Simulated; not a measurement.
**AlN, pressure series**

Take AlN in the zinc blende structure (space group F-43m, No. 216) as the base.

```yaml
crystal:
  lattice:
    - [0.00000, 2.20159, 2.20159]
    - [2.20159, 0.00000, 2.20159]
    - [2.20159, 2.20159, 0.00000]
  atoms:
    - { symbol: Al, position: [0.00000, 0.00000, 0.00000] }
    - { symbol: N, position: [0.25000, 0.25000, 0.25000] }
```

Cell and atoms are relaxed at each pressure.

The values are results of PBE, PAW, 420 eV (without spin-orbit coupling), not measurements.

```tsv
change	lattice parameter a	width of the top valence band	electron mass
base	4.403 Å	2.63 eV	0.53 mₑ along k, 0.33 mₑ across (at X)
pressure −2 GPa	4.419 Å	2.61 eV	0.53 mₑ along k, 0.33 mₑ across (at X)
pressure −1 GPa	4.411 Å	2.62 eV	0.53 mₑ along k, 0.33 mₑ across (at X)
pressure 0.9 GPa	4.396 Å	2.64 eV	0.55 mₑ along k, 0.34 mₑ across (at X)
pressure 2.1 GPa	4.388 Å	2.66 eV	0.53 mₑ along k, 0.33 mₑ across (at X)
pressure 4.5 GPa	4.371 Å	2.68 eV	0.52 mₑ along k, 0.32 mₑ across (at X)
pressure 9 GPa	4.341 Å	2.73 eV	0.52 mₑ along k, 0.32 mₑ across (at X)
pressure 22.5 GPa	4.263 Å	2.84 eV	0.51 mₑ along k, 0.32 mₑ across (at X)
pressure 30 GPa	4.227 Å	2.90 eV	0.51 mₑ along k, 0.32 mₑ across (at X)
```

The levels and masses belong to the bands next to the band gap. Load acts through the strain it causes; cell and atoms are relaxed under it. Masses are band curvatures over ±0.01 Å⁻¹ around the edge. The higher electron masses at 0.9 GPa are numerical scatter, not an effect of pressure; this scatter is as large as the change over the whole series. Along k means along the line from Γ to the band edge. Stability against distortions was not tested. Tetrahedral semiconductors of this kind turn to denser phases somewhere between about 1 and 50 GPa; those were not computed, so compressed cells here can lie past the real transition. This is not the structure that AlN has at room temperature and ambient pressure.
